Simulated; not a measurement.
Take PtS2 in the CdI2 type structure (space group P-3m1, No. 164; a = 3.5593 Å, c = 4.3847 Å; layered) as the base.

Structures relaxed with PBEsol-D3(BJ), no spin-orbit coupling. This level pulls the layers of PtS2 much too close together: c comes out far shorter than measured, so the base's (001) line lies at a clearly higher angle than in the real material.

Base:

Simulated powder pattern, Cu Kα1, λ = 1.54056 Å (kinematic, ideal powder, no thermal factors, no anomalous dispersion; the 8 strongest lines at most, above 2 %, up to 2θ = 90°):

```json
[
 {"2θ (°)": "20.24", "I/Imax (%)": "54", "hkl": "(001)"},
 {"2θ (°)": "28.94", "I/Imax (%)": "51", "hkl": "(100)"},
 {"2θ (°)": "35.57", "I/Imax (%)": "100", "hkl": "(101)"},
 {"2θ (°)": "51.08", "I/Imax (%)": "43", "hkl": "(012)"},
 {"2θ (°)": "51.29", "I/Imax (%)": "27", "hkl": "(110)"},
 {"2θ (°)": "55.69", "I/Imax (%)": "23", "hkl": "(111)"},
 {"2θ (°)": "63.98", "I/Imax (%)": "18", "hkl": "(021)"},
 {"2θ (°)": "86.33", "I/Imax (%)": "17", "hkl": "(211)"}
]
```

Modification: a fraction x = 0.25 of the Pt sites is given to Te, ordered in a cell of 12 atoms (starting symmetry P2/m) and fully relaxed.

Starting cell:

```xyz
12
Lattice="-3.6680 0.0000 0.0000 0.0000 -6.3531 4.5186 0.0000 6.3531 4.5186" Properties=species:S:1:pos:R:3 pbc="T T T"
Pt     0.0000     0.0000     0.0000
Pt    -1.8340    -3.1765     4.5186
Te     0.0000     0.0000     4.5186
Pt    -1.8340     3.1765     4.5186
S     -1.8340     1.0588     1.2253
S      0.0000    -2.1177     5.7439
S     -1.8340     1.0588     5.7439
S      0.0000     4.2354     5.7439
S      0.0000     2.1177     3.2932
S     -1.8340    -1.0588     7.8118
S      0.0000    -4.2354     3.2932
S     -1.8340    -1.0588     3.2932
```

After the change:

Simulated powder pattern, Cu Kα1, λ = 1.54056 Å (kinematic, ideal powder, no thermal factors, no anomalous dispersion; the 8 strongest lines at most, above 2 %, up to 2θ = 90°):

```csv
2θ (°),I/Imax (%),hkl
11.61,25,(001)
19.34,100,(101)
27.35,32,(2 0 -2)
28.37,61,(1 1 -1)
33.18,40,(1 0 -3)
34.31,26,(012)
34.83,99,(210)
48.98,27,(3 1 -3)
```

The indices refer to each structure's own conventional cell; one index is shown for lines that coincide. The space group is now P2/m (No. 10).

Each cell is one ordered arrangement of few atoms, which overstates ordering effects compared with a random alloy. No phonon test of stability was made. All final runs are without spin polarisation.
